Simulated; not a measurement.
We consider pyrite PtAs2, described by r²SCAN (plane waves, PAW).

Run with plane-wave cutoff 560 eV, 6×6×6 k mesh, Fermi–Dirac smearing 0.01 eV, scalar-relativistic PAW data made under PBE.

Properties against volume:

Shape and atoms are relaxed at each volume.

| V (Å³/atom) | P (GPa) | direct gap at Γ (eV) |
|---|---|---|
| 17.362 | 6.90 | 1.945 |
| 17.724 | 3.24 | 1.861 |
| 18.085 | 0.00 | 1.780 |
| 18.447 | -2.87 | 1.704 |
| 18.809 | -5.41 | 1.632 |

The fundamental gap (0.36 eV at the equilibrium volume, with added k points) lies elsewhere than Γ–Γ.

Spin–orbit coupling is not included.
